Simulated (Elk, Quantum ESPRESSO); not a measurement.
A Quantum ESPRESSO input for a self-consistent single point of HfB₂ (P6/mmm, 3 atoms in the cell) (DFT, PBE, plane waves, PseudoDojo standard norm-conserving (PBE) pseudopotentials):

```fortran
&CONTROL
 calculation = 'scf'
 prefix = 'HfB2'
 outdir = './work'
 pseudo_dir = './'
 tprnfor = .true.
 tstress = .true.
/
&SYSTEM
 ibrav = 4
 A = 3.0700257077
 C = 3.4096260000
 nat = 3
 ntyp = 2
 ecutwfc = 80
 occupations = 'smearing'
 smearing = 'fermi-dirac'
 degauss = 0.0036749
/
&ELECTRONS
 conv_thr = 1.0d-9
 mixing_beta = 0.4
/
ATOMIC_SPECIES
Hf   178.4900  Hf.upf
B     10.8100  B.upf
ATOMIC_POSITIONS {bohr}
Hf    0.0000000000    0.0000000000    0.0000000000
B     0.0000000000    3.3495020803    3.2216296637
B     2.9007538916    1.6747510401    3.2216296637
K_POINTS {automatic}
8 8 7  0 0 0
```

Translate this input to Elk.

One input that does it (others would too):

```
tasks
  0

xctype
  20

rgkmax
  8.0

gmaxvr
  14.0

nxlo
  2

lorbcnd
  .true.

rmtscf
  0.88

lmaxi
  3

stype
  3

swidth
  0.00183747

avec
    5.8015077831    0.0000001282    0.0000000000
   -2.9007540026    5.0242530563    0.0000000000
    0.0000000000    0.0000000000    6.4432593274

atoms
  2   : nspecies
  'Hf.in'   : spfname
  1   : natoms; atposl, bfcmt below
  0.0000000000  0.0000000000  0.0000000000    0.0 0.0 0.0
  'B.in'   : spfname
  2   : natoms; atposl, bfcmt below
  0.3333333333  0.6666666667  0.5000000000    0.0 0.0 0.0
  0.6666666667  0.3333333333  0.5000000000    0.0 0.0 0.0

ngridk
  8 8 7
```

Basis settings and potentials, where a program has them, do not carry over. Nor do the requests for forces and stress (`tprnfor`, `tstress`): this Elk input runs the self-consistent energy only, and the stress takes a separate task (440). This input uses DFT, PBE, all-electron FP-LAPW, Elk's shipped species files, APW+lo basis with extra local orbitals.

The starting cell comes from a database of computed structures (which also holds hypothetical and non-ambient phases and stackings), without a prior relaxation at this level. For this run, on top of that: lattice scaled by 0.98.
